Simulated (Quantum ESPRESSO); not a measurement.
# Convergence series on Si (R-3, 8 atoms in the cell)

```cif
data_Si8
_chemical_formula_sum 'Si8'
_space_group_name_H-M_alt 'P 1'
_space_group_IT_number 1
_cell_length_a 5.75924
_cell_length_b 5.75924
_cell_length_c 5.75924
_cell_angle_alpha 109.845
_cell_angle_beta 109.845
_cell_angle_gamma 109.845
loop_
_space_group_symop_operation_xyz
  'x, y, z'
loop_
_atom_site_label
_atom_site_type_symbol
_atom_site_fract_x
_atom_site_fract_y
_atom_site_fract_z
_atom_site_occupancy
Si1 Si 0.01710 0.71491 0.51876 1
Si2 Si 0.98290 0.28509 0.48124 1
Si3 Si 0.51876 0.01710 0.71491 1
Si4 Si 0.48124 0.98290 0.28509 1
Si5 Si 0.71491 0.51876 0.01710 1
Si6 Si 0.28509 0.48124 0.98290 1
Si7 Si 0.71285 0.71285 0.71285 1
Si8 Si 0.28715 0.28715 0.28715 1
```

Method of the run: PBE, PseudoDojo stringent norm-conserving (PBE) pseudopotentials (plane waves; Quantum ESPRESSO 7.5).

The starting cell comes from a database of computed structures (which also holds hypothetical and non-ambient phases and stackings), without a prior relaxation at this level.

Held fixed: occupations = smearing; smearing = fermi-dirac; degauss = 0.0073499 Ry; potentials = {Si: Si.upf}; K_POINTS = automatic 6 6 6 1 1 1; conv_thr = 1e-11 Ry; mixing_beta = 0.7.

ΔF is the free energy per atom less that of the last row (80 Ry).

The series runs over ecutwfc = 16 Ry; 20 Ry; 24 Ry; 28 Ry; 32 Ry; 36 Ry; 40 Ry; 46 Ry; 52 Ry; 60 Ry; 70 Ry; 80 Ry.

**Question.** From which setting on does the energy stay within 1 meV/atom of the last one?

**Answer.** From ecutwfc = 36 Ry on; the one before it is off by 1.3 meV/atom.

```tsv
ecutwfc	ΔF (meV/atom)	pressure (GPa)	largest force (eV/Å)	plane waves
16 Ry	55.1	-0.89	0.155	1076
20 Ry	13.9	0.55	0.160	1490
24 Ry	5.1	0.88	0.159	1958
28 Ry	2.9	0.88	0.157	2465
32 Ry	1.25	0.89	0.158	3001
36 Ry	0.49	0.92	0.157	3583
40 Ry	0.26	0.93	0.157	4211
46 Ry	0.20	0.94	0.157	5185
52 Ry	0.15	0.94	0.157	6222
60 Ry	0.10	0.94	0.157	7707
70 Ry	0.08	0.94	0.157	9720
80 Ry	0.00	0.93	0.157	11845
```
